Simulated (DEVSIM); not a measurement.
Device: Au/ZrO2/SiO2/n-Si capacitor, at 300 K.

| layer (left to right) | material | thickness (nm) | Nd (cm⁻³) |
|---|---|---|---|
| 1 | ZrO2 | 32.0 | - |
| 2 | SiO2 | 1.30 | - |
| 3 | Si | 1200 | 2.3e17 |

Metal gate on the left, work function 5.1 eV. Fixed charge at the semiconductor interface 0 cm⁻² (in units of +e); no interface traps.

The device is made up for the run: typed textbook-type constants, with dimensions and the other settings drawn at random. Values at 300 K.

```tsv
parameter	ZrO2	SiO2	Si
gap (eV)	5.7	9	1.124
affinity (eV)	2.6	0.9	4.05
permittivity	25	3.9	11.7
Nc (cm⁻³)	-	-	2.86e19
Nv (cm⁻³)	-	-	3.1e19
```

Simulated with DEVSIM: 1D Poisson equation in equilibrium, Boltzmann statistics, complete ionisation; no quantum confinement or tunnelling. Metal contacts follow the ideal Schottky-Mott rule: no Fermi-level pinning, no interface dipoles.

Q: Tabulate band edges, carrier densities and field at 0.2 V on the gate.

A: Energies count from the Fermi level of the right contact; mesh points crowd at the junctions.

```json
[
 {"x (μm)": "0.000", "Ec (eV)": "2.300", "Ev (eV)": "-3.400", "n (cm⁻³)": "< 1e2", "p (cm⁻³)": "< 1e2", "field (V/cm)": "-78000"},
 {"x (μm)": "0.001495", "Ec (eV)": "2.288", "Ev (eV)": "-3.412", "n (cm⁻³)": "< 1e2", "p (cm⁻³)": "< 1e2", "field (V/cm)": "-78000"},
 {"x (μm)": "0.004966", "Ec (eV)": "2.261", "Ev (eV)": "-3.438", "n (cm⁻³)": "< 1e2", "p (cm⁻³)": "< 1e2", "field (V/cm)": "-78000"},
 {"x (μm)": "0.01238", "Ec (eV)": "2.204", "Ev (eV)": "-3.496", "n (cm⁻³)": "< 1e2", "p (cm⁻³)": "< 1e2", "field (V/cm)": "-78000"},
 {"x (μm)": "0.02563", "Ec (eV)": "2.101", "Ev (eV)": "-3.599", "n (cm⁻³)": "< 1e2", "p (cm⁻³)": "< 1e2", "field (V/cm)": "-78000"},
 {"x (μm)": "0.02977", "Ec (eV)": "2.069", "Ev (eV)": "-3.631", "n (cm⁻³)": "< 1e2", "p (cm⁻³)": "< 1e2", "field (V/cm)": "-78000"},
 {"x (μm)": "0.03167", "Ec (eV)": "2.054", "Ev (eV)": "-3.646", "n (cm⁻³)": "< 1e2", "p (cm⁻³)": "< 1e2", "field (V/cm)": "-78000"},
 {"x (μm)": "0.03274", "Ec (eV)": "3.714", "Ev (eV)": "-5.286", "n (cm⁻³)": "< 1e2", "p (cm⁻³)": "< 1e2", "field (V/cm)": "-500000"},
 {"x (μm)": "0.03361", "Ec (eV)": "0.532", "Ev (eV)": "-0.592", "n (cm⁻³)": "3.3e10", "p (cm⁻³)": "3.5e9", "field (V/cm)": "-160000"},
 {"x (μm)": "0.03569", "Ec (eV)": "0.498", "Ev (eV)": "-0.626", "n (cm⁻³)": "1.2e11", "p (cm⁻³)": "9.6e8", "field (V/cm)": "-160000"},
 {"x (μm)": "0.04041", "Ec (eV)": "0.428", "Ev (eV)": "-0.696", "n (cm⁻³)": "1.8e12", "p (cm⁻³)": "6.3e7", "field (V/cm)": "-140000"},
 {"x (μm)": "0.05827", "Ec (eV)": "0.234", "Ev (eV)": "-0.890", "n (cm⁻³)": "3.4e15", "p (cm⁻³)": "34000", "field (V/cm)": "-77000"},
 {"x (μm)": "0.09303", "Ec (eV)": "0.128", "Ev (eV)": "-0.996", "n (cm⁻³)": "2.0e17", "p (cm⁻³)": "580", "field (V/cm)": "-4100"},
 {"x (μm)": "0.1740", "Ec (eV)": "0.125", "Ev (eV)": "-0.999", "n (cm⁻³)": "2.3e17", "p (cm⁻³)": "510", "field (V/cm)": "≈ 0"},
 {"x (μm)": "0.4804", "Ec (eV)": "0.125", "Ev (eV)": "-0.999", "n (cm⁻³)": "2.3e17", "p (cm⁻³)": "510", "field (V/cm)": "≈ 0"},
 {"x (μm)": "0.8846", "Ec (eV)": "0.125", "Ev (eV)": "-0.999", "n (cm⁻³)": "2.3e17", "p (cm⁻³)": "510", "field (V/cm)": "≈ 0"},
 {"x (μm)": "1.089", "Ec (eV)": "0.125", "Ev (eV)": "-0.999", "n (cm⁻³)": "2.3e17", "p (cm⁻³)": "510", "field (V/cm)": "≈ 0"},
 {"x (μm)": "1.172", "Ec (eV)": "0.125", "Ev (eV)": "-0.999", "n (cm⁻³)": "2.3e17", "p (cm⁻³)": "510", "field (V/cm)": "≈ 0"},
 {"x (μm)": "1.215", "Ec (eV)": "0.125", "Ev (eV)": "-0.999", "n (cm⁻³)": "2.3e17", "p (cm⁻³)": "510", "field (V/cm)": "≈ 0"},
 {"x (μm)": "1.226", "Ec (eV)": "0.125", "Ev (eV)": "-0.999", "n (cm⁻³)": "2.3e17", "p (cm⁻³)": "510", "field (V/cm)": "≈ 0"},
 {"x (μm)": "1.231", "Ec (eV)": "0.125", "Ev (eV)": "-0.999", "n (cm⁻³)": "2.3e17", "p (cm⁻³)": "510", "field (V/cm)": "≈ 0"},
 {"x (μm)": "1.233", "Ec (eV)": "0.125", "Ev (eV)": "-0.999", "n (cm⁻³)": "2.3e17", "p (cm⁻³)": "510", "field (V/cm)": "≈ 0"}
]
```
